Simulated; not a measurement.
## Report: zincblende CdS (F-43m), uniaxial stress along [001]

Cell and atoms are relaxed with PBEsol to each stress (compression positive); bands and masses by PBEsol with spin-orbit coupling, rigid bands (plane waves, PAW). Strains are changes of length against the unloaded cell.

Space group F-43m (No. 216); a = b = c = 5.8243 Å, α = β = γ = 90.00°

```
atom  site  symmetry       x       y       z
----  ----  --------  ------  ------  ------
Cd      4a      -43m  0.0000  0.0000  0.0000
S       4d      -43m  0.7500  0.7500  0.7500
```
(The calculation used a cell of 2 atoms; values per cell refer to that cell.)

| stress (GPa) | strain [001] (%) | strain [100] (%) | gap (eV) | mₑ* [001] | mₑ* [100] | mₕ* [001] | mₕ* [100] |
|---|---|---|---|---|---|---|---|
| -2.00 | 5.97 | -2.48 | 0.875 | 0.133 | 0.119 | 0.83 | 0.64 |
| -1.00 | 3.25 | -1.36 | 0.936 | 0.131 | 0.123 | 0.87 | 0.70 |
| 0 | 0 | 0 | 0.997 | 0.127 | 0.127 | 0.93 | 0.93 |
| 1.00 | -4.18 | 1.79 | 0.911 | 0.121 | 0.130 | 0.39 | 0.80 |
| 2.00 | -10.71 | 4.64 | 0.800 | 0.112 | 0.132 | 0.23 | 0.83 |

[001] is the direction of the load; [010] strains as [100]. Masses are conductivity masses at 300 K in electron masses.

Q: From the two loads next to zero, find the Young modulus and the ratio of transverse to axial strain.

A: Between -1.00 and 1.00 GPa the strain along [001] changes by -7.43 % and that along [100] by 3.15 %. The modulus is 2.00/0.0743 = 27 GPa and the ratio of the strains 0.42 (PBEsol, atoms relaxed). Along [001] C₁₁ = E(1 − ν)/((1 + ν)(1 − 2ν)) and C₁₂ = C₁₁ν/(1 − ν), which gives C₁₁ ≈ 72 GPa and C₁₂ ≈ 53 GPa.

Q: Is the response still linear at the largest tension?

A: The modulus predicts 7.43 % at -2.00 GPa; the table has 5.97 %, so the crystal is stiffer there.

Q: How fast does the gap move on either side of zero load?

A: Under tension, (0.936 − 0.997) eV over -1.00 GPa = 61 meV/GPa, or about -1.9 eV per unit strain; under compression, (0.911 − 0.997) eV over 1.00 GPa = -86 meV/GPa, or about 2.1 eV per unit strain. The two slopes part by 147 meV/GPa; gaps are resolved to about 0.01 eV, which allows 20 meV/GPa, so they differ, even in sign: the gap has a turning point near zero load.

Q: Take the carrier density and the relaxation time as fixed, so that ρ ∝ m*. What gauge factor (Δρ/ρ)/ε follows for current along [001] at the loads next to zero?

A: holes at 1.00 GPa: (0.39/0.93 − 1)/-0.0418 ≈ 14. These are means over a finite load; the small-strain gauge factor differs, most where the load has already emptied the upper valleys or bands. Carriers and loads whose mass moves by under 12 % aren't resolved and aren't listed. The change of shape, which adds a term of order 1 to 2, and that of the scattering between valleys or bands are left out.

Masses are those of dilute carriers in rigid bands with one relaxation time, without polarons. Third decimals of gaps are kept for the arithmetic. Every relaxation keeps the zincblende phase (space group I-4m2 under this load), so a transition, a distortion that breaks the symmetry or fracture can't show.

CdS (F-43m) is not the form stable at room temperature and pressure; it is a metastable, high-pressure, high- or low-temperature or hypothetical form.
